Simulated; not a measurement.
The parent structure is CdS in the zinc blende structure (space group F-43m, No. 216).

```
CELL_PARAMETERS angstrom
      0.00000     2.91212     2.91212
      2.91212     0.00000     2.91212
      2.91212     2.91212     0.00000
ATOMIC_POSITIONS crystal
  Cd 0.00000 0.00000 0.00000
  S  0.25000 0.25000 0.25000
```

Cartesian axes are those of the cell as printed.

Level of theory: PBEsol, PAW, 420 eV (spin-orbit coupling left out).

Base values:

| Property | Result |
|---|---|
| Band gap | 1.01 eV |
| Valence-band top at Γ | 0.00, 0.00, 0.00 eV |
| Shortest interatomic distance | 2.522 Å |

One thing is altered: the cell is stretched by 3.00 % along z with no lateral relaxation; the atoms relax in the strained cell.

**Question.** Estimate the effect on the band gap.

**Answer.** The band gap shrinks by 0.09 eV to 0.92 eV.

**Question.** What does the calculation give for the valence-band top at Γ after the change?

**Answer.** The valence-band top at Γ (three highest levels, from the VBM) goes from 0.00, 0.00, 0.00 eV to 0.00, 0.00, -0.09 eV.

**Question.** Estimate the effect on the shortest interatomic distance.

**Answer.** The shortest interatomic distance grows by 0.025 Å to 2.547 Å.

**Question.** What does the calculation give for the energy relative to the base after the change?

**Answer.** The energy rises by 5.0 meV/atom.

Semilocal Kohn–Sham gaps tend to fall short of experiment. No phonon test of stability was made.
